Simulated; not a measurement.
Input for TiSe2 alone, frozen as in the stack (TiSe2 octahedral (1T)):

Input:
```yaml
crystal:
  lattice:
    - [3.591835111, 0.0, 0.0]
    - [-1.795917556, 3.110620453, 0.0]
    - [0.0, 0.0, 26.1]
  atoms:
    - { symbol: Se, position: [0.666666667, 0.333333333, 0.52991774] }
    - { symbol: Ti, position: [0.0, 0.0, 0.5878095] }
    - { symbol: Se, position: [0.333333333, 0.666666667, 0.645929286] }
  symmetry: { detect: true }
basis:
  ecutwfc: 500
  ecutrho_ratio: 4
  xc_grid: 4
kpoints:
  mp_grid: { grid: [15, 15, 1] }
hamiltonian:
  xc: r2scan
  dispersion: none
  pseudopotentials: { kind: paw }
scf:
  n_extra_bands: 15
  occupations: { method: fermi_dirac, width: 0.05 }
  convergence: { dr2_threshold: 0.000000001 }
output:
  eigenvalues: true
efield:
  axis: 3
  dipole_correction: true
```

The numbers are results of r2SCAN (plane waves to 500 eV, PAW), not measurements. Scalar-relativistic, without spin–orbit coupling; the runs are not spin-polarised. Its k-point mesh 15×15×1, Fermi–Dirac width 0.05 eV. A dipole correction is on.

Task: What does the end of the output print (band table and long remarks left out, numbers rounded to eight decimals)?

Result: 
```
SCF converged after 13 iterations
an eigenvalue changed by more than its tolerance at an iteration that met the thresholds in force, so the SCF went on 2 times, its first undamped step at …
Free energy (F): -13464.462515 eV
Harris-Foulkes:  -13464.462515 eV  (|F-HF|=6.91e-11)
Internal energy: -13464.459242 eV  (E = F + TS)
E sigma→0 (E₀):  -13464.460878 eV
Entropy (-TS):   -0.003273 eV (-1.091 meV/atom)
Fermi energy:    -2.145684 eV
Dipole field:    D = -0.000465 V/Å  (p = -0.000749 e·Å, saw-weighted, corrected)
Work function:   Φ+ = 5.5139 eV   Φ− = 5.5018 eV
Levels:          The Fermi level and band energies are counted from a zero that moves with the ramp; work functions are not
--- Per-component energies (eV) ---
  E_band       = -1476.401162
  E_kinetic    = 508.546653
  E_local      = -51209.619144  (includes V_loc(G=0)·N_el)
  E_nonlocal   = -1185.601997
  E_hartree    = 25249.637102
  E_xc         = -290.238250
  E_vxc        = -345.300796  (∫ρ·V_xc dr)
  E_paw        = -4905.049678  (= ΣΔE_a)
  E_vpaw       = 236.581905  (= ΣTr[D̂ρ^β])
  E_aug_tail   = -0.000336  (compensation charges beyond the density's cutoff)
  E_vtau       = 19.719095  (kinetic-family band-sum trace: ∫τ·v_τ [+ j·A + Jᵃ·Aᵃ] dr)
  E_efield     = 0.000000  (sawtooth field / dipole correction)
  E_vefield    = -0.000016  (∫n·V_field dr)
  E_ewald      = 18371.649406
  E_core_change = -3.782998  (= ΣΔE_core)
  E_smearing   = -0.003273  (= −TS)
  E_closure    = 0.000000  (closes the sum)
  Σ components = -13464.462515   (vs F -13464.462515, Δ=0.00e0)
```

Cost: very roughly 60 core-seconds.
